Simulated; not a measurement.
Terminations of the (111)B surface of zinc-blende GaAs (As plane on top), measured from the surface '2x2 with 3 H on 4 top atoms'. Atoms come from or go to: Al: fcc Al, As: rhombohedral As, Ga: alpha gallium, H: ½ H2(g), I: ½ I2(g), O: ½ O2(g), Si: silicon. ΔE is the energy of forming the row's surface from that one (negative: more stable at these reservoirs); the vacuum level's shift is aligned on the shared bottom. No zero-point or thermal terms. These are constructed structures in small cells; real faces may alloy, dewet or reconstruct in larger ones, and not all known structures of the face are among them. Slabs of about 14 Å, Fermi-Dirac smearing of 0.025 eV. Bottom of the slabs: H caps. Relaxed from the named starts with such symmetry as they have, on meshes of like density; energies extrapolated to zero smearing; spin only where a row says so; no spin-orbit coupling, no U. Brackets mark spin-polarised runs, whose order is one that fits the cell. Where a second, spin-polarised start was run, the lower counts. A dash marks a value that is undefined for that row (no clear gap, or no work function of a gapped slab) or was not read reliably on its mesh.

Method: PBE (plane waves to 420 eV, PAW).

```csv
surface,atoms added per 1x1,ΔE per 1x1 (eV),slab gap (eV),shift of the vacuum level (eV),work function (eV)
2x2 Al adatom at T4,"+0.25 Al, -0.75 H",0.33,0.27,0.07,–
2x2 with 3 H on 4 top atoms,none,0.00,–,0.00,–
2x2 As adatom at T4,"+0.25 As, -0.75 H",0.39,0.30,0.22,–
"As trimer, 2x2","+0.75 As, -0.75 H",0.01,0.64,0.33,–
2x2 with 3 OH on 4 top atoms (like top atoms buckled by 0.3 Å),+0.75 O,-1.45,0.60,0.63,–
"I on every top atom [spin start, no net moment]","-0.75 H, +1 I",…,–,0.20,–
"OH on every top atom [spin start, no net moment]","+0.25 H, +1 O",-1.75,–,-0.32,3.33
2x2 Ga adatom at H3,"+0.25 Ga, -0.75 H",0.33,–,0.13,–
"H on every top atom [spin start, no net moment]",+0.25 H,0.23,–,-1.16,–
"2x2 O adatom at H3 (1 As–Ga bonds broke) [spin start, no net moment]","-0.75 H, +0.25 O",0.55,–,0.49,5.07
"2x2 cell from a buckled start [spin, 1.0 μB a cell]",-0.75 H,0.62,–,0.73,–
"2x2 Si adatom at H3 [spin start, no net moment]","-0.75 H, +0.25 Si",0.58,–,0.51,–
```

### Question
Complete the blanks.

### Answer

- I on every top atom [spin start, no net moment], ΔE per 1x1 (eV): -0.08
